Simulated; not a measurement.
Consider the following.

End structure of monolayer 1T HfS2:

```yaml
crystal:
  lattice:
    - [3.65157, 0.00000, 0.00000]
    - [-1.82578, 3.16235, 0.00000]
    - [0.00000, 0.00000, 22.00000]
  atoms:
    - { symbol: Hf, position: [0.00000, 0.00000, 0.50000] }
    - { symbol: S, position: [0.33333, 0.66667, 0.56574] }
    - { symbol: S, position: [0.66667, 0.33333, 0.43426] }
```

Model: 3-atom slab, 12x12x1 mesh, Fermi-Dirac 0.025 eV, dipole correction, all atoms relaxed; held to the start's symmetry, so lower structures may exist; no spin, no spin-orbit, no U.

What is the computed highest filled level below the top vacuum level (PBE)?

6.41 eV

Estimate the gap of the slab on its k-mesh that PBE returns for this input.

1.31 eV
